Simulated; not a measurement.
Levels about the gap of amorphous Al28O43Ag2 (73 atoms in a cell of 817 Å³, 3.37 g/cm³; zone centre alone, so wide bands show as single levels with stretches between that a denser mesh fills), at the geometry that PBE relaxed, where it gives 0.0 GPa on a denser mesh. The participation number counts the atoms over which a state spreads; weights are charges in smoothed Voronoi cells. The levels come from a single point, so bond lengths are those of that geometry. Method of the levels: PBE, scalar-relativistic without spin-orbit coupling. Sampling: the zone centre alone; Fermi-Dirac width 0.02 eV; no spin polarisation. At PBE the levels at the filled edge of the gap are localised, mostly on Ag and O atoms, while the lowest empty level is spread over much of the cell.

It comes from a melt-quench run on a machine-learned potential (CHGNet), relaxed afterwards by DFT. O atoms were pushed apart under 1.9 Å during the dynamics, to hinder bonds among them. The hot cell started wider than the set density and was brought back towards it in steps. It is the lowest in DFT energy of 2 quenches. It is a model cell: composition and starting density were chosen by hand, and all elements were melted together. No dispersion term was used. Its density started from a set value of 3.39 and ended at 3.37 g/cm³. The quench (nominally 410 K/ps over its main leg) was far faster than any real one, so the model tends to hold more defects than a real film. Values belong to this one cell and scatter from quench to quench. Volume and shape were free in the relaxation.

```tsv
E - E(highest filled), eV	filling	participation number	largest on	weight O	weight Ag	weight Al
-1.16	filled	6.6	O, 4 neighbours	0.79	0.16	0.05
-1.10	filled	7.5	O, 4 neighbours	0.86	0.09	0.05
-0.92	filled	7.2	Ag, 2 neighbours	0.65	0.32	0.04
-0.82	filled	4.3	O, 3 neighbours	0.66	0.31	0.03
-0.77	filled	7.3	Ag, 3 neighbours	0.63	0.33	0.04
-0.53	filled	2.9	Ag, 2 neighbours	0.39	0.58	0.03
0.00	filled	3.3	Ag, 3 neighbours	0.45	0.51	0.04
2.12	empty	48.8	Ag, 2 neighbours	0.54	0.11	0.35
3.83	empty	13.1	Ag, 2 neighbours	0.50	0.31	0.19
4.18	empty	15.5	Al, 4 neighbours	0.52	0.07	0.41
4.37	empty	35.3	Ag, 3 neighbours	0.57	0.09	0.34
4.52	empty	41.9	Ag, 2 neighbours	0.57	0.13	0.30
4.77	empty	40.0	Al, 4 neighbours	0.57	0.10	0.33
5.01	empty	50.7	Al, 5 neighbours	0.58	0.05	0.38
```

Most localised among these is the filled level at -0.53 eV, on a Ag atom, which has 2 neighbours (O 2.12 Å, O 2.16 Å).
